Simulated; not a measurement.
Consider the following.

```
BN
1.0
    2.57380     0.00000     0.00000
    1.28690     2.22898     0.00000
    1.28690    -0.74299     2.09131
B N
1 1
Direct
  0.00004   0.99998   0.99993
  0.49996   0.25002   0.75007
```

No spin polarisation.

Calculations: DFT with PBE, PAW potentials and a 420 eV plane-wave cutoff, without spin-orbit coupling. Settings: 16×16×16 k-points, 0.05 eV Fermi–Dirac smearing.

### Question
Predict the smallest direct gap, valence-band top at Γ, gap character and electron mass.

### Answer
* **Smallest direct gap**: 8.70 eV
* **Valence-band top at Γ (three highest levels, from the VBM)**: 0.00, -0.02, -0.02 eV
* **Gap character**: indirect, Γ → F
* **Electron mass**: 0.92 mₑ along k, 0.30 mₑ across (at X)

The cells carry an imposed strain or load. Effective masses come from finite differences of ±0.01 Å⁻¹. Along k means along the line from Γ to the band edge. No phonon test of stability was made. The cell was made from BN in the zinc blende structure (space group F-43m, No. 216) by this change: biaxial strain +0.42 %, plane normal [111], relaxed out of plane.
